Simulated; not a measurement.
Consider NaCl in the rock salt structure (space group Fm-3m, No. 225).

```
NaCl
1.0
    0.00000     2.84777     2.84777
    2.84777     0.00000     2.84777
    2.84777     2.84777     0.00000
Na Cl
1 1
Direct
  0.00000   0.00000   0.00000
  0.50000   0.50000   0.50000
```

Cartesian axes are those of the cell as printed.

Method: PBE, no spin-orbit coupling.

Base values:

| Item | Result |
|---|---|
| Band gap | 5.00 eV |

One thing is altered: compressive biaxial strain of 2.00 % in the plane normal to [001], as in epitaxy on a mismatched substrate; the out-of-plane cell vector and the atoms relax.

Q: Estimate the effect on the ratio −ε⊥/ε∥.

A: The ratio −ε⊥/ε∥ is 0.53.

Q: Estimate the effect on the in-plane stress.

A: The mean in-plane stress (compression positive) is +1.2 GPa.

Q: Estimate the effect on the band gap.

A: The band gap increases by 0.10 eV to 5.10 eV.

Whether these cells are dynamically stable was not tested.
